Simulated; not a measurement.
monolayer 1T SnSe2 under biaxial strain, in the program (plane waves at 420 eV, PAW): atoms relaxed with PBE at each strain, HSE06 single points on those structures. Levels are read on the runs' Γ-centred k-meshes (PBE 9×9×1, HSE06 6×6×1) and count down from the vacuum level; no spin-orbit coupling. The conduction minimum lies at M, which the 6×6 mesh holds and the 9×9 mesh misses, so the PBE conduction edges lie somewhat too close to the vacuum level, and the differences between the two functionals' conduction edges, PBE's being the deeper, come out too small.

```
SnSe2
1.0
    3.86850     0.00000     0.00000
   -1.93425     3.35022     0.00000
    0.00000     0.00000    22.50000
Sn Se
1 2
Direct
  0.00000   0.00000   0.50000
  0.33333   0.66667   0.57089
  0.66667   0.33333   0.42911
```

```tsv
strain (%)	energy cost, PBE (eV a cell)	thickness (Å)	valence edge, PBE (eV)	conduction edge, PBE (eV)	valence edge, HSE06 (eV)	conduction edge, HSE06 (eV)
-4	0.106	3.29	5.63	4.97	6.20	(withheld)
-2	0.025	3.24	(withheld)	5.09	6.41	5.06
+0	0.000	3.19	6.05	5.20	6.59	5.17
+2	(withheld)	3.14	6.22	5.30	6.75	5.27
+4	0.086	3.09	6.36	5.39	6.88	5.35
+6	(withheld)	3.03	6.40	5.45	7.00	5.42
```

What belongs in the gaps?


- -4, conduction edge, HSE06 (eV): 4.93
- -2, valence edge, PBE (eV): 5.85
- +2, energy cost, PBE (eV a cell): 0.023
- +6, energy cost, PBE (eV a cell): 0.182

The program is a quantum-chemistry and plane-wave code.
